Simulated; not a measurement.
O on the 1x1 (101) surface of tetragonal ZrO2 (a metastable polymorph) (cut with top plane O), one in a 2x1 cell, energies for each (46.4 Å²). Energies are against ½ O2(g), without zero-point or thermal terms; each row is named by its start (#2, #3: further inequivalent places of a kind).

Host crystal: tetragonal ZrO2, with a band gap (PBE, scalar-relativistic without spin-orbit coupling).

Computed with PBE (plane waves to 420 eV, PAW).

Model: 37-atom slab, 7.6 Å thick at the start under the adsorbate (thin: gaps and levels are the slab's own), 3x3x1 mesh, Fermi-Dirac 0.01 eV, dipole correction, 16 atoms held, the rest relaxed; each run with such symmetry as its start has; spin-polarised, no spin-orbit, no U, no dispersion correction.

A negative adsorption energy means that the adsorbate is more stable on the surface than in its reference. Starts that drift may end in the same place. Heights count from the host atoms within 0.3 Å of the top one.

```json
[
 {"starting site": "top O (the adsorbate paired with a surface O atom)", "E_ads (eV)": "0.26", "height (Å)": "0.50", "nearest host atom (Å)": "O 1.46", "bonded to": "O + Zr", "change of the vacuum step (eV)": "0.53", "lateral drift (Å)": "0.8", "moment (μB)": "0.0"},
 {"starting site": "top O #2 (the adsorbate paired with a surface O atom)", "E_ads (eV)": "0.26", "height (Å)": "0.80", "nearest host atom (Å)": "O 1.47", "bonded to": "O + Zr", "change of the vacuum step (eV)": "0.62", "lateral drift (Å)": "1.1", "moment (μB)": "0.0"},
 {"starting site": "top Zr", "E_ads (eV)": "2.00", "height (Å)": "1.39", "nearest host atom (Å)": "Zr 2.11", "bonded to": "Zr", "change of the vacuum step (eV)": "0.65", "lateral drift (Å)": "0.1", "moment (μB)": "2.0"},
 {"starting site": "over Zr at depth 1.0 Å", "E_ads (eV)": "1.65", "height (Å)": "1.31", "nearest host atom (Å)": "Zr 2.05", "bonded to": "Zr", "change of the vacuum step (eV)": "0.67", "lateral drift (Å)": "0.4", "moment (μB)": "2.0"},
 {"starting site": "over O at depth 1.5 Å", "E_ads (eV)": "2.10", "height (Å)": "0.58", "nearest host atom (Å)": "O 2.03", "bonded to": "2 Zr", "change of the vacuum step (eV)": "0.16", "lateral drift (Å)": "0.4", "moment (μB)": "2.0"},
 {"starting site": "hollow beside Zr", "E_ads (eV)": "1.96", "height (Å)": "1.29", "nearest host atom (Å)": "Zr 2.09", "bonded to": "Zr", "change of the vacuum step (eV)": "0.67", "lateral drift (Å)": "0.7", "moment (μB)": "2.0"},
 {"starting site": "hollow O-O-O-Zr-Zr over O at depth 1.8 Å", "E_ads (eV)": "1.65", "height (Å)": "1.31", "nearest host atom (Å)": "Zr 2.05", "bonded to": "Zr", "change of the vacuum step (eV)": "0.68", "lateral drift (Å)": "1.5", "moment (μB)": "2.0"},
 {"starting site": "bridge O-Zr (span 2.0 Å)", "E_ads (eV)": "1.96", "height (Å)": "1.29", "nearest host atom (Å)": "Zr 2.09", "bonded to": "Zr", "change of the vacuum step (eV)": "0.66", "lateral drift (Å)": "0.6", "moment (μB)": "2.0"},
 {"starting site": "bridge O-O (span 4.1 Å)", "E_ads (eV)": "1.64", "height (Å)": "1.21", "nearest host atom (Å)": "Zr 2.06", "bonded to": "Zr", "change of the vacuum step (eV)": "0.66", "lateral drift (Å)": "1.2", "moment (μB)": "2.0"}
]
```
